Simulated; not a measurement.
rock salt AgBr, (001) cell, strained to PbS (held in plane at the lattice of PbS): strain +2.90 and +2.90 % in plane, -3.04 % along the normal after relaxing.

```
CELL_PARAMETERS angstrom
      4.24939     0.00000     0.00000
      0.00000     4.24939     0.00000
      0.00000     0.00000     5.66233
ATOMIC_POSITIONS crystal
  Ag 0.00000 0.00000 0.00000
  Br 0.50000 0.50000 0.00000
  Ag 0.50000 0.50000 0.50000
  Br 0.00000 0.00000 0.50000
```

Values marked by level come from PBE (plane waves to 420 eV, PAW); PBE with spin-orbit coupling (plane waves to 420 eV, PAW); HSE06 (plane waves to 420 eV, PAW); HSE06 with spin-orbit coupling (plane waves to 420 eV, PAW). Geometries and values that name no level are of the first. Values not marked SOC have no spin–orbit coupling; PBE gaps are too small against experiment. Its k-point mesh 7×7×6, Fermi–Dirac width 0.01 eV. HSE06 ran on meshes of its own (5×5×4, 4×4×3); its edges and gaps are taken over the mesh and over extra points off it, mostly where PBE has its edges.

All levels ran on one geometry.

| level | mesh | gap (eV) | valence edge over the mean potential (eV) | conduction edge (eV) |
|---|---|---|---|---|
| PBE | 7×7×6 | 0.57 | 2.39 | 2.96 |
| HSE06 | 5×5×4 | 1.90 | 1.49 | 3.38 |
| PBE+SOC | 7×7×6 | 0.54 | 2.42 | 2.96 |
| HSE06+SOC | 4×4×3 | 1.86 | 1.52 | 3.38 |
